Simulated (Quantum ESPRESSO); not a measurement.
**Worked example: self-consistent single point of MgScSe3 (C2/m, 10 atoms in the cell) in Quantum ESPRESSO**

Method of the run: LDA (PZ), GBRV 1.5 ultrasoft (LDA) pseudopotentials (plane waves; Quantum ESPRESSO).

The input file:

```fortran
&CONTROL
   calculation = 'scf'
   outdir = './tmp'
   pseudo_dir = './'
   verbosity = 'high'
   tprnfor = .true.
   tstress = .true.
/
&SYSTEM
   ibrav = 0
   nat = 10
   ntyp = 3
   ecutwfc = 50
   ecutrho = 400
   occupations = 'smearing'
   smearing = 'gauss'
   degauss = 0.0036749
/
&ELECTRONS
   conv_thr = 1.0d-9
   mixing_beta = 0.4
/
ATOMIC_SPECIES
Mg    24.3050  mg_lda_v1.4.uspp.F.UPF
Sc    44.9559  sc_lda_v1.uspp.F.UPF
Se    78.9710  se_lda_v1.uspp.F.UPF
ATOMIC_POSITIONS {angstrom}
Mg    3.5299150000   -2.0920235075    0.0000000000
Mg    3.5299150000    2.0920235075    0.0000000000
Sc    0.3288427483    0.0000000000    1.9046464617
Sc    3.4237062517    0.0000000000    4.0279075383
Se    2.5333166393   -4.2146496047    1.3395113677
Se    1.2192323607    4.2146496047    4.5930426323
Se    1.2192323607   -4.2146496047    4.5930426323
Se    2.5333166393    4.2146496047    1.3395113677
Se    0.8777469077    0.0000000000    4.4067604367
Se    2.8748020923    0.0000000000    1.5257935633
K_POINTS {automatic}
4 4 4  0 0 0
CELL_PARAMETERS {angstrom}
   3.5299150000    -6.3490850000     0.0000000000
   3.5299150000     6.3490850000     0.0000000000
  -3.3072810000     0.0000000000     5.9325540000
```

Log, with long lists cut:

```
     Message from routine setup:
     using ibrav=0 with symmetry is DISCOURAGED, use correct ibrav instead
     G-vector sticks info
     --------------------
     sticks:   dense  smooth     PW     G-vecs:    dense   smooth      PW
     Sum        5103    2541    765               242495    85643   14309

     bravais-lattice index     =            0
     lattice parameter (alat)  =      13.7277  a.u.
     unit-cell volume          =    1794.5009 (a.u.)^3
     number of atoms/cell      =           10
     number of atomic types    =            3
     number of electrons       =        78.00
     number of Kohn-Sham states=           47
     kinetic-energy cutoff     =      50.0000  Ry
     charge density cutoff     =     400.0000  Ry
     scf convergence threshold =      1.0E-09
     mixing beta               =       0.4000
     number of iterations used =            8  plain     mixing
     Exchange-correlation= SLA  PZ   NOGX NOGC
                           (   1   1   0   0   0   0   0)

     crystal axes: (cart. coord. in units of alat)
               a(1) = (   0.485921  -0.874003   0.000000 )
               a(2) = (   0.485921   0.874003   0.000000 )
               a(3) = (  -0.455274   0.000000   0.816664 )

     reciprocal axes: (cart. coord. in units 2 pi/alat)
               b(1) = (  1.028973 -0.572081  0.573632 )
               b(2) = (  1.028973  0.572081  0.573632 )
               b(3) = ( -0.000000  0.000000  1.224494 )

     ./mg_lda_v1.4.uspp.F.UPF
     Pseudo is Ultrasoft, Zval = 10.0
     Using radial grid of  821 points,  7 beta functions with:
     Q(r) pseudized with  8 coefficients,  rinner =    1.200   1.200   1.200
                                                       1.200   1.200

     ./sc_lda_v1.uspp.F.UPF
     Pseudo is Ultrasoft + core correction, Zval = 11.0
     Using radial grid of  849 points,  6 beta functions with:
   [... lines left out ...]
         3        Sc     tau(   3) = (  0.1969800  0.1969800  0.3210500  )
         4        Sc     tau(   4) = (  0.8030200  0.8030200  0.6789500  )
         5        Se     tau(   5) = (  0.7965200  0.1327000  0.2257900  )
         6        Se     tau(   6) = (  0.2034800  0.8673000  0.7742100  )
         7        Se     tau(   7) = (  0.8673000  0.2034800  0.7742100  )
         8        Se     tau(   8) = (  0.1327000  0.7965200  0.2257900  )
         9        Se     tau(   9) = (  0.4723100  0.4723100  0.7428100  )
        10        Se     tau(  10) = (  0.5276900  0.5276900  0.2571900  )

     number of k points=    24  Gaussian smearing, width (Ry)=  0.0037
                       cart. coord. in units 2pi/alat
        k(    1) = (   0.0000000   0.0000000   0.0000000), wk =   0.0312500
        k(    2) = (   0.0000000   0.0000000   0.3061235), wk =   0.0625000
        k(    3) = (   0.0000000   0.0000000  -0.6122471), wk =   0.0312500
   [... 21 lines left out ...]

     Dense  grid:   242495 G-vectors     FFT dimensions: (  90,  90,  81)

     Smooth grid:    85643 G-vectors     FFT dimensions: (  64,  64,  60)

     Initial potential from superposition of free atoms

     starting charge      77.3951, renormalised to      78.0000
     Self-consistent Calculation

     iteration #  1     ecut=    50.00 Ry     beta= 0.40
     Davidson diagonalization with overlap

---- Real-time Memory Report at c_bands before calling an iterative solver
           887 MiB given to the printing process from OS
           355 MiB allocation reported by mallinfo(arena+hblkhd)
------------------
     ethr =  1.00E-02,  avg # of iterations =  2.0

     Threshold (ethr) on eigenvalues was too large:
     Diagonalizing with lowered threshold

     Davidson diagonalization with overlap

---- Real-time Memory Report at c_bands before calling an iterative solver
          1120 MiB given to the printing process from OS
           381 MiB allocation reported by mallinfo(arena+hblkhd)
------------------
     ethr =  7.78E-04,  avg # of iterations =  1.6

     total energy              =    -698.49605338 Ry
     estimated scf accuracy    <       0.58250046 Ry

     iteration #  2     ecut=    50.00 Ry     beta= 0.40
     Davidson diagonalization with overlap

   [... lines left out ...]
------------------
     ethr =  4.36E-04,  avg # of iterations =  3.6

     total energy              =    -698.62156144 Ry
     estimated scf accuracy    <       0.04563704 Ry

   [... 6 blocks of this kind left out ...]

     iteration # 10     ecut=    50.00 Ry     beta= 0.40
     Davidson diagonalization with overlap

---- Real-time Memory Report at c_bands before calling an iterative solver
          1175 MiB given to the printing process from OS
           425 MiB allocation reported by mallinfo(arena+hblkhd)
------------------
     ethr =  1.03E-10,  avg # of iterations = 10.4

     total energy              =    -698.62565143 Ry
     estimated scf accuracy    <       0.00000005 Ry

     iteration # 11     ecut=    50.00 Ry     beta= 0.40
     Davidson diagonalization with overlap

---- Real-time Memory Report at c_bands before calling an iterative solver
          1178 MiB given to the printing process from OS
           427 MiB allocation reported by mallinfo(arena+hblkhd)
------------------
     ethr =  6.18E-11,  avg # of iterations =  3.1
     End of self-consistent calculation

          k = 0.0000 0.0000 0.0000 ( 10733 PWs)   bands (ev):

   -70.2720 -70.2720 -44.4790 -44.4755 -37.7080 -37.7078 -37.7022 -37.7020
   -37.6956 -37.6950 -23.4423 -23.4401 -23.3957 -23.3903 -23.3844 -23.3348
    -8.3123  -7.6024  -7.4201  -7.2765  -6.9762  -6.9579   0.1735   0.5954
     0.8608   1.3258   1.4718   1.5392   1.5989   2.2499   2.6087   2.6206
     2.8421   3.1270   3.3658   3.3991   3.5165   3.9128   5.0015   5.2987
     5.9890   6.3878   6.6799   6.9625   7.0445   7.1965   7.2157

     occupation numbers
     1.0000   1.0000   1.0000   1.0000   1.0000   1.0000   1.0000   1.0000
     1.0000   1.0000   1.0000   1.0000   1.0000   1.0000   1.0000   1.0000
     1.0000   1.0000   1.0000   1.0000   1.0000   1.0000   1.0000   1.0000
     1.0000   1.0000   1.0000   1.0000   1.0000   1.0000   1.0000   1.0000
     1.0000   1.0000   1.0000   1.0000   1.0000   1.0000   0.0000   0.0000
     0.0000   0.0000   0.0000   0.0000   0.0000   0.0000   0.0000

          k = 0.0000 0.0000 0.3061 ( 10711 PWs)   bands (ev):

   -70.2720 -70.2720 -44.4786 -44.4759 -37.7079 -37.7077 -37.7022 -37.7021
   -37.6956 -37.6950 -23.4473 -23.4348 -23.3949 -23.3911 -23.3817 -23.3379
    -8.1890  -7.5526  -7.4200  -7.3627  -7.0630  -7.0496   0.5673   0.6451
     1.0446   1.3818   1.6080   1.7060   1.7467   2.0834   2.3746   2.7682
     2.8803   3.1357   3.2449   3.2956   3.4704   3.6156   4.3959   4.4496
     6.2646   6.5552   6.7094   7.0272   7.0759   7.1968   7.2968

     occupation numbers
     1.0000   1.0000   1.0000   1.0000   1.0000   1.0000   1.0000   1.0000
     1.0000   1.0000   1.0000   1.0000   1.0000   1.0000   1.0000   1.0000
     1.0000   1.0000   1.0000   1.0000   1.0000   1.0000   1.0000   1.0000
     1.0000   1.0000   1.0000   1.0000   1.0000   1.0000   1.0000   1.0000
     1.0000   1.0000   1.0000   1.0000   1.0000   1.0000   0.9973   0.8960
     0.0000   0.0000   0.0000   0.0000   0.0000   0.0000   0.0000

   [... 22 blocks of this kind left out ...]

     the Fermi energy is     4.4941 ev

!    total energy              =    -698.62565144 Ry
   [... lines left out ...]
     hartree contribution      =     187.50864200 Ry
     xc contribution           =    -234.85890863 Ry
     ewald contribution        =    -301.62137862 Ry

     convergence has been achieved in  11 iterations

     Forces acting on atoms (cartesian axes, Ry/au):

     atom    1 type  1   force =     0.00000000   -0.00258285    0.00000000
     atom    2 type  1   force =     0.00000000    0.00258285    0.00000000
     atom    3 type  2   force =     0.00322285    0.00000000   -0.00040573
     atom    4 type  2   force =    -0.00322285   -0.00000000    0.00040573
     atom    5 type  3   force =     0.00175981   -0.00742645   -0.00286214
     atom    6 type  3   force =    -0.00175981    0.00742645    0.00286214
     atom    7 type  3   force =    -0.00175981   -0.00742645    0.00286214
     atom    8 type  3   force =     0.00175981    0.00742645   -0.00286214
     atom    9 type  3   force =     0.00292612    0.00000000   -0.00515673
     atom   10 type  3   force =    -0.00292612    0.00000000    0.00515673

     Total force =     0.019249     Total SCF correction =     0.000027

          total   stress  (Ry/bohr**3)                   (kbar)     P=      -36.17
  -0.00024680  -0.00000000  -0.00001503          -36.31       -0.00       -2.21
   0.00000000  -0.00025741   0.00000000            0.00      -37.87        0.00
  -0.00001503  -0.00000000  -0.00023334           -2.21       -0.00      -34.32

   JOB DONE.
```

The run converged in 11 iterations.

The starting cell comes from a database of computed structures (which also holds hypothetical and non-ambient phases and stackings), without a prior relaxation at this level. With a pressure of about -4 GPa the cell is away from its equilibrium volume at this level.

Cost on one core of a shared machine: roughly 7 min.
